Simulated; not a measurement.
# PtS2 (1×1) on CaF2-ML (1×1), started at antiparallel, shifted by (1/3,2/3) (PtS2 octahedral (1T); facing atoms over hollows or bridges; CaF2-ML a predicted or substrate-bound sheet, here free; layers strained to one cell)

Methods: PBE+D3(BJ) (plane waves to 420 eV, PAW); PBE+D3(BJ) with spin-orbit coupling (plane waves to 420 eV, PAW); HSE06 (plane waves to 420 eV, PAW). Geometries and values that name no level are of the first. Values not marked SOC have no spin–orbit coupling; PBE gaps are too small against experiment. Its k-point mesh 9×9×1, Fermi–Dirac width 0.01 eV. HSE06 ran on meshes of its own (9×9×1); its edges and gaps are taken over the mesh and over extra points off it, mostly where PBE has its edges. A dipole correction is on.

```
Item                                                                                                                                        Result
---------------------------------------------------------------------------------------------------  ---------------------------------------------
gap between facing atomic planes                                                                                                            2.65 Å
step of the vacuum level across the stack (top less bottom)                                                                               -0.02 eV
in-plane strain of PtS2 against the same sheet relaxed alone                                                                                +1.4 %
interaction energy of the frozen layers                                                                                               -18.2 meV/Å²
interaction energy without the D3 term at this geometry                                                                                +2.9 meV/Å²
PBE gap over the mesh and listed points off it                                                       1.76 eV, indirect (lowest direct gap 1.85 eV)
valence and conduction edges under the vacuum level of the lower face                                                             6.37 and 4.61 eV
HSE06 gap at the same geometry                                                                                                             2.58 eV
PBE+SOC gap at the same geometry, on the mesh alone (without SOC 1.81 eV there)                                                                                                           1.72 eV
valence and conduction offsets, upper less lower, from the shift of the potential inside the sheets                             +2.51 and -2.87 eV
pair of offsets from the separate layers' vacuum levels                                                                         +2.43 and -2.96 eV
alignment                                                                                                                      type I (straddling)
```

```
CELL_PARAMETERS angstrom
      3.59184     0.00000     0.00000
     -1.79592     3.11062     0.00000
      0.00000     0.00000    25.46000
ATOMIC_POSITIONS crystal
  F  0.66667 0.33333 0.36234
  Ca 0.00000 0.00000 0.40016
  F  0.33333 0.66667 0.43743
  S  0.66667 0.33333 0.54150
  Pt 0.33333 0.66667 0.58896
  S  0.00000 0.00000 0.63663
```
